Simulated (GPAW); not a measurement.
Short convergence ladders for β-Sn (white tin, 2 atoms in the cell; one atom is displaced, which lowers the symmetry from I4₁/amd to Imma)

```yaml
crystal:
  lattice:
    - [-2.92374, 2.92374, 1.59477]
    - [2.92374, -2.92374, 1.59477]
    - [2.92374, 2.92374, -1.59477]
  atoms:
    - { symbol: Sn, position: [0.26568, 0.76568, 0.50000] }
    - { symbol: Sn, position: [0.00000, 0.00000, 0.00000] }
```

Base method: PBE, GPAW PAW datasets PBE (gpaw-data 1.0.1) (plane waves; GPAW).

Base settings: mode = pw; ecut = 550 eV; xc = PBE; kpts = 5 5 5; mesh shift (steps) = 0 0 0; occupations.name = methfessel-paxton; occupations.width = 0.1 eV; occupations.order = 0; nbands = -10; convergence.density = 1e-05 e/electron.

The count of work is k-points × plane waves × bands × iterations; it is no time. 

**The k-point mesh**

The second cell is the first with its lattice scaled by 0.98.

Only quantities that move along the ladder and can be compared are tabulated.

```tsv
kpts	free energy less the last step's (meV/atom)	energy of the compressed cell less the first (meV/atom)	pressure (GPa)	largest difference of a force vector from the last step's (eV/Å)	count of work / last
2 2 2	-288.47	64.00	3.94	0.057	0.024
4 4 4	43.54	36.35	1.57	0.005	0.095
5 5 5	0.63	42.50	2.21	0.006	0.14
7 7 7	-15.21	35.79	1.58	0.021	0.41
8 8 8	6.82	37.85	1.78	0.001	0.45
10 10 10	0.00	37.94	1.77	0.000	1.0
```

Coarsest kpts that holds the forces within 0.01 eV/Å of the last step, with all finer ones: 8 8 8; the step before is off by 0.021 eV/Å.

Coarsest kpts that holds the free energy within 5 meV/atom: not settled: the last two steps still differ by 6.8 meV/atom, over half the tolerance, so the ladder does not show it.

Coarsest kpts that holds the energy of the compressed cell less the first within 0.2 meV/atom of the last step, with all finer ones: 8 8 8; the step before is off by 2.2 meV/atom.

**The k-point mesh at a smearing width of 0.02 eV**

In this ladder: occupations.width = 0.02 eV.

Only quantities that move along the ladder and can be compared are tabulated.

| kpts | free energy less the last step's (meV/atom) | pressure (GPa) | largest difference of a force vector from the last step's (eV/Å) | count of work / last |
|---|---|---|---|---|
| 4 4 4 | 45.40 | 1.55 | 0.008 | 0.029 |
| 6 6 6 | 7.83 | 1.66 | 0.002 | 0.052 |
| 9 9 9 | 4.81 | 1.77 | 0.005 | 0.19 |
| 11 11 11 | 0.11 | 1.77 | 0.005 | 0.31 |
| 16 16 16 | 0.00 | 1.72 | 0.000 | 1.0 |

Coarsest kpts that holds the pressure within 0.1 GPa: not settled: the last two steps still differ by 0.05 GPa, over half the tolerance, so the ladder does not show it.

Coarsest kpts that holds the free energy within 0.5 meV/atom of the last step, with all finer ones: 11 11 11, at 0.31 of the last step's count of work; the step before is off by 4.8 meV/atom.

**The k-point mesh at a smearing width of 0.3 eV**

In this ladder: occupations.width = 0.3 eV.

Only quantities that move along the ladder and can be compared are tabulated.

```csv
kpts,free energy less the last step's (meV/atom),pressure (GPa),count of work / last
4 4 4,47.57,1.67,0.069
6 6 6,5.45,1.89,0.21
9 9 9,6.04,1.82,0.51
11 11 11,0.00,1.84,1.0
```

Coarsest kpts that holds the pressure within 0.05 GPa of the last step, with all finer ones: 6 6 6, at 0.21 of the last step's count of work; the step before is off by 0.18 GPa.

Coarsest kpts that holds the free energy within 5 meV/atom: not settled: the last two steps still differ by 6.0 meV/atom, over half the tolerance, so the ladder does not show it.

On the base run: the starting cell has typed, rounded lattice constants, without a prior relaxation at this level. Its lattice was rescaled by up to half a per cent. One atom was moved a little off its site on purpose. Without a gap this mesh is coarse (it stands for a supercell whose shortest vector is 16 Å).
